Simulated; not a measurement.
A periodic model of molten Si20Sn5O45: The frame is taken from the liquid, at a set temperature of 2100 K (mean kinetic temperature of the stretch 2304 K), run with the CHGNet potential and a short-range wall. O atoms were pushed apart under 1.9 Å during the dynamics, to hinder bonds among them. The volume is set by the preparation, not predicted. It is a model cell: composition and starting density were chosen by hand, and all elements were melted together. The stretch lasted under a few ps.

```xyz
70
Lattice="10.2400 0.0000 0.0000 0.0000 10.2400 0.0000 0.0000 0.0000 10.2400" Properties=species:S:1:pos:R:3 pbc="T T T"
Si     5.8652     8.2664     0.4848
Si     2.3257     2.7863     5.4242
Si     2.3662     6.2803     1.7102
Si     7.4969     5.4595     1.8621
Si     3.5399     9.0614     2.0111
Si    10.0747     7.3822     7.1973
Si     9.0839     3.2787     7.7708
Si     4.8168     0.4278     7.2473
Si     0.4600     5.1258     5.8947
Si     4.0208     7.9333     8.1550
Si     7.1254     1.2624     8.7854
Si     1.6146     5.9918     8.9587
Si     5.2157     6.0401     2.7565
Si     4.9076     8.5145     5.3263
Si     8.5019     0.6531     3.8036
Si     0.2905     2.6553     3.0989
Si     1.5632     2.8031     8.5696
Si     8.5089     9.6077     0.8366
Si     9.9148     5.7720     2.9719
Si     1.3758     0.6411     0.9370
Sn     1.4419     9.3484     5.0652
Sn     5.8614     4.3433     9.1913
Sn     6.3753     2.6859     5.7550
Sn     8.0615     9.1882     6.1686
Sn     8.0743     6.3058     8.8675
O      7.8954     0.4762    10.1032
O      1.7854     4.4573     5.4389
O      9.3354     4.0622     6.3406
O      1.7674     1.7038     9.8828
O      8.7917     6.4178     2.1720
O      8.3445     1.8182     8.0928
O      7.7137     1.0974     5.2280
O     10.2213    10.0264     0.6005
O      2.1706     4.3491     8.3757
O      1.1144     6.4592     6.6393
O      7.6990     4.2653     7.9902
O      8.5479     9.7905     2.4740
O      5.1197     1.8981     7.3334
O      3.8598     9.7402     8.0975
O      1.3936     6.1129     0.4482
O      9.7720     5.6651     4.5692
O      2.6672     7.8111     1.4634
O      2.1499     2.2254     7.1310
O      8.5002     7.1508     6.6630
O      6.6621     5.2994     3.2983
O      6.2151     2.3092     9.6887
O      0.1876     8.9056     6.9468
O      5.1447     7.8449     9.2912
O      6.4183     0.0232     7.9283
O      1.2877     6.1822     2.9235
O      4.9548     9.4653     1.1688
O      9.7051     9.9401     4.7234
O      0.8993     1.8851     1.8189
O      3.7693     5.5017     2.0098
O      5.7976     6.8832     1.3882
O     10.1768     6.8483     8.6277
O      4.6008    10.1803     5.6620
O      7.7765     4.6346     0.7009
O      2.7613     6.9828     8.4197
O      9.9540     4.1894     2.6842
O      0.0168     3.4971     8.9132
O      5.1223     6.9833     4.1131
O      7.4977     8.3951     0.5839
O      3.8033     9.2673     3.6766
O      3.8604     2.9865     4.8238
O      4.6357     7.2577     6.8780
O      6.4219     8.6208     5.2247
O      2.8313     0.1285     1.2802
O      1.2440     2.2105     4.3416
O      9.0675     2.0823     3.0095
```

Level of theory: PBE, scalar-relativistic without spin-orbit coupling (plane waves to 420 eV, PAW). Sampling: the zone centre alone; Fermi-Dirac width 0.1 eV; no spin polarisation.

Question: What static pressure (without the ions' kinetic part) does the frame have on this sampling and cutoff?

Answer: 1.73 GPa

Question: Which atoms bear the largest forces, and how large is the r.m.s. force component?

Answer: Si11 (7.72 eV/Å along [-0.53, -0.38, 0.76]), Si19 (7.66 eV/Å along [0.76, -0.39, 0.52]), O56 (7.40 eV/Å along [0.31, -0.43, 0.85]), O31 (7.37 eV/Å along [0.70, 0.41, -0.59]), Si4 (6.77 eV/Å along [-0.06, 0.55, 0.83]), O58 (6.70 eV/Å along [-0.05, -0.54, -0.84]), Si6 (6.16 eV/Å along [-0.06, 0.49, -0.87]), O70 (6.00 eV/Å along [-0.64, -0.60, 0.48]). The r.m.s. component is 2.15 eV/Å.
